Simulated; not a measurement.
**LaFeAsO: pressure series**

Take LaFeAsO (space group P4/nmm, No. 129; a = 3.966 Å, c = 8.476 Å; non-magnetic) as the base.

Cell and atoms are relaxed at each pressure.

All numbers come from DFT with PBEsol, PAW potentials and a 420 eV plane-wave cutoff, no SOC.

| P (GPa) | V (Å³/atom) |
|---|---|
| -2.00 | 17.019 |
| -1.00 | 16.839 |
| 0.29 | 16.621 |
| 0.70 | 16.555 |
| 1.50 | 16.431 |
| 3.00 | 16.210 |
| 5.00 | 15.939 |
| 7.50 | 15.632 |
| 10.00 | 15.352 |

A third-order Birch–Murnaghan fit to these points gives V₀ = 16.67 Å³/atom, B₀ = 101 GPa and B₀′ = 4.5. At pressure 10 GPa the volume is 92.1 % of V₀.

Load acts through the strain it causes; cell and atoms are relaxed under it. Whether these cells are dynamically stable was not tested. Competing high-pressure phases were not computed. Starting moments died away, wholly or in part, for the base; another magnetic solution may exist. No Hubbard U is applied and the magnetic state is the run's own (LaFeAsO not spin-polarised; LaFeAsO non-magnetic); small cells can't hold the antiferromagnetic order that many such compounds have, so gaps and moments can be off. The base started in P2_1/c and relaxed to P4/nmm at this level. The final runs are not spin-polarised.
